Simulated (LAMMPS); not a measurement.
Simulation of a free spherical particle of Si (diamond structure), 15 Å across, 87 atoms, heated at 3e+12 K/s.

All values are model results, not measurements: classical MD, pair style tersoff/mod, file Si.tersoff.mod, run in LAMMPS.

```yaml
first temperature step at which 5 % of the atoms have moved over 2 Å: 1215 K
energy above the crystal at 0 K: 0.673 eV/atom
cost: about 80 core-seconds (a rough figure)
```

Potential: file Si.tersoff.mod of the LAMMPS distribution; its header cites Kumagai, Izumi, Hara and Sakai, Comp Mat Sci, 39, 457 (2007).

Caution: the potential energy dips on heating as the particle rearranges, so no melting point is read from it.

| T (K) | share of atoms, solid-like share | share of atoms, share moved over 2 Å |
|---|---|---|
| 506.1 | 0.583 | 0.000 |
| 556.7 | 0.578 | 0.000 |
| 607.3 | 0.546 | 0.000 |
| 657.9 | 0.494 | 0.034 |
| 708.5 | 0.402 | 0.000 |
| 759.1 | 0.328 | 0.000 |
| 809.8 | 0.158 | 0.023 |
| 860.4 | 0.078 | 0.011 |
| 911.0 | 0.014 | 0.034 |
| 961.6 | 0.011 | 0.011 |
| 1012 | 0.003 | 0.011 |
| 1063 | 0.006 | 0.000 |
| 1113 | 0.000 | 0.000 |
| 1164 | 0.003 | 0.046 |
| 1215 | 0.009 | 0.115 |
| 1265 | 0.000 | 0.345 |
| 1316 | 0.006 | 0.402 |
| 1366 | 0.003 | 0.747 |

| T (K) | potential energy (eV/atom) |
|---|---|
| 506.1 | -3.8844 |
| 556.7 | -3.8769 |
| 607.3 | -3.8703 |
| 657.9 | -3.8746 |
| 708.5 | -3.8983 |
| 759.1 | -3.8924 |
| 809.8 | -3.8889 |
| 860.4 | -3.9053 |
| 911.0 | -3.9306 |
| 961.6 | -3.9434 |
| 1012 | -3.9327 |
| 1063 | -3.9173 |
| 1113 | -3.9129 |
| 1164 | -3.8955 |
| 1215 | -3.8919 |
| 1265 | -3.8674 |
| 1316 | -3.8431 |
| 1366 | -3.8211 |
